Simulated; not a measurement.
Base system: AlP in the zinc blende structure (space group F-43m, No. 216; a = 5.479 Å). Axes: x, y, z lie along the cube axes.

Computed with r2SCAN/PAW, no SOC.

A first run, uniaxial strain ε_yy = −2.10 %, gives secant values C11 ≈ 140 GPa and C12 ≈ 72 GPa from its stress. A second run applies isotropic strain +1.41 %.

Problem. What does linear elasticity predict for the bulk modulus −ΔP/(ΔV/V₀) in the second run, and what does the run give?

Solution. Linear elasticity: (C11 + 2 C12)/3 = 95 GPa. The run gives 81 GPa; any difference comes from nonlinear terms at these strains and numerical noise.

Whether these cells are dynamically stable was not tested.
